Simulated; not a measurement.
Start of a relaxation of (Ga,Tl)As alloy cell Ga5Tl3As8 (zinc blende start), prepared with a machine-learned potential:

```yaml
crystal:
  lattice:
    - [0.00193, 6.00496, 6.00496]
    - [6.00688, 0.00000, 6.00688]
    - [6.00688, 6.00688, 0.00000]
  atoms:
    - { symbol: Ga, position: [0.99919, 0.99956, 0.99956] }
    - { symbol: Ga, position: [0.99919, 0.99956, 0.50168] }
    - { symbol: Ga, position: [0.99919, 0.50168, 0.99956] }
    - { symbol: Ga, position: [0.99987, 0.50004, 0.50004] }
    - { symbol: Ga, position: [0.50127, 0.99958, 0.99958] }
    - { symbol: Tl, position: [0.49814, 0.00188, 0.49999] }
    - { symbol: Tl, position: [0.49814, 0.49999, 0.00188] }
    - { symbol: Tl, position: [0.49814, 0.49999, 0.49999] }
    - { symbol: As, position: [0.12493, 0.12502, 0.12502] }
    - { symbol: As, position: [0.10423, 0.13159, 0.63209] }
    - { symbol: As, position: [0.10423, 0.63209, 0.13159] }
    - { symbol: As, position: [0.10423, 0.63209, 0.63209] }
    - { symbol: As, position: [0.63999, 0.11031, 0.11031] }
    - { symbol: As, position: [0.63999, 0.11031, 0.63938] }
    - { symbol: As, position: [0.63999, 0.63938, 0.11031] }
    - { symbol: As, position: [0.64930, 0.61690, 0.61690] }
```

Calculation: PBE (plane waves to 420 eV, PAW). Scalar-relativistic, without spin–orbit coupling. Its k-point mesh 4×4×4, Fermi–Dirac width 0.01 eV.

Held fixed: nothing of the cell; free forces relaxed under 0.03 eV/Å.

Problem. What does it relax into, and how much energy is released?

Solution. The energy falls by 0.027 eV, and the end has space group R3m, which the start had and the run cannot lower.

```yaml
crystal:
  lattice:
    - [-0.01261, 5.98310, 5.98310]
    - [5.97050, 0.00000, 5.97050]
    - [5.97050, 5.97050, 0.00000]
  atoms:
    - { symbol: Ga, position: [0.00001, 0.99986, 0.99986] }
    - { symbol: Ga, position: [0.00001, 0.99986, 0.50028] }
    - { symbol: Ga, position: [0.00001, 0.50028, 0.99986] }
    - { symbol: Ga, position: [0.00030, 0.49990, 0.49990] }
    - { symbol: Ga, position: [0.50128, 0.99957, 0.99957] }
    - { symbol: Tl, position: [0.49706, 0.00261, 0.50017] }
    - { symbol: Tl, position: [0.49706, 0.50017, 0.00261] }
    - { symbol: Tl, position: [0.49706, 0.50017, 0.50017] }
    - { symbol: As, position: [0.12601, 0.12466, 0.12466] }
    - { symbol: As, position: [0.10608, 0.13147, 0.63123] }
    - { symbol: As, position: [0.10608, 0.63123, 0.13147] }
    - { symbol: As, position: [0.10608, 0.63123, 0.63123] }
    - { symbol: As, position: [0.63886, 0.11156, 0.11156] }
    - { symbol: As, position: [0.63886, 0.11156, 0.63802] }
    - { symbol: As, position: [0.63886, 0.63802, 0.11156] }
    - { symbol: As, position: [0.64642, 0.61786, 0.61786] }
```
